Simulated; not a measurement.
The starting structures come from a database of crystals and need not be the phases stable at ambient conditions.

 Where the default PAW files enter, the runs use the earlier of the program's two default sets.

By LDA and PBEsol, the system below comes out a metal.

Here is the system:

```xyz
8
Lattice="4.8897 0.0000 0.0000 0.0000 6.9151 0.0000 0.0000 3.4575 3.4575" Properties=species:S:1:pos:R:3 pbc="T T T"
Si     2.4449     3.4575     0.0000
Si     0.0000     0.0000     0.0000
Mo     3.6673     1.7288     1.7288
Mo     1.2224     1.7288     1.7288
Mo     2.4449     6.0507     0.8644
Mo     2.4449     4.3219     2.5932
Mo     0.0000     6.0507     2.5932
Mo     0.0000     4.3219     0.8644
```

Space group of this cell: Pm-3n, A15 (Cr3Si type). The cell is taken as given; by PBEsol its mean pressure is -4.5 GPa.

The current runs along the normal of the first two printed vectors, the (110) plane. All runs by the program, plane waves and PAW, without spin-orbit coupling; the base is PBEsol.

| run | mean pressure (GPa) | G/A, both spins (10¹⁵ S/m²) |
|---|---|---|
| base | -4.5 | 0.76 |
| all lengths scaled by 0.98 | 12.6 | 0.77 |
| all lengths scaled by 1.02 | -17.5 | 0.74 |
| lda in place of pbesol | -8.9 | 0.76 |
| lengths across the current scaled by 0.98, ions clamped | 6.5 | … |
| lengths across the current scaled by 1.02, ions clamped | -13.5 | 0.74 |
| lengths along the current scaled by 0.97, ions clamped | 3.7 | 0.76 |
| lengths along the current scaled by 1.03, ions clamped | -11.3 | … |

Q: Some entries are withheld; supply them.

A: 
- lengths across the current scaled by 0.98, ions clamped, G/A, both spins (10¹⁵ S/m²): 0.79
- lengths along the current scaled by 1.03, ions clamped, G/A, both spins (10¹⁵ S/m²): 0.75
